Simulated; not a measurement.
KTaO3: point defects

Consider a 10-atom supercell of KTaO$_{3}$ in the cubic perovskite structure (space group Pm-3m, No. 221; a = 3.9842 Å) at its relaxed geometry.

One neutral defect a cell, atoms relaxed at fixed cell. Displacements are counted after taking out the rigid shift of the host atoms as a whole.

Method: PBEsol (plane waves to 420 eV, PAW, no spin-orbit coupling), earlier PAW set.

```csv
variant,largest displacement of a host atom from its site in the perfect cell,pressure
perfect supercell,–,0.0 GPa
O interstitial (started 1.99 Å from the nearest host atom),…,13.1 GPa
O on a K site (antisite),0.12 Å,…
"Ta on a K site (antisite), symmetric start",0.00 Å,-2.4 GPa
```

Task: What belongs in the blanks?

Result: 
- O interstitial (started 1.99 Å from the nearest host atom), largest displacement of a host atom from its site in the perfect cell: 0.34 Å
- O on a K site (antisite), pressure: -1.5 GPa

Perfect KTaO$_{3}$ is non-magnetic, but the cells with O or Ta on a K site ended with moments of 3.0 and 2.7 μB; other magnetic states of the defects were not ruled out. The cell is small, so the values are those of an ordered compound at a high defect concentration; dilute-limit values will differ. A case with no gap was solved on a k-mesh chosen for an insulator, which is coarse for it. Defects with a symmetric start kept the site's symmetry and may sit on a saddle; the others started slightly shaken. Starting moments died away, wholly or in part, for O interstitial (started 1.99 Å from the nearest host atom); another magnetic solution may exist. No Hubbard U is applied, and correlation can decide whether such a compound is a metal.

The program is a code for electronic structure.
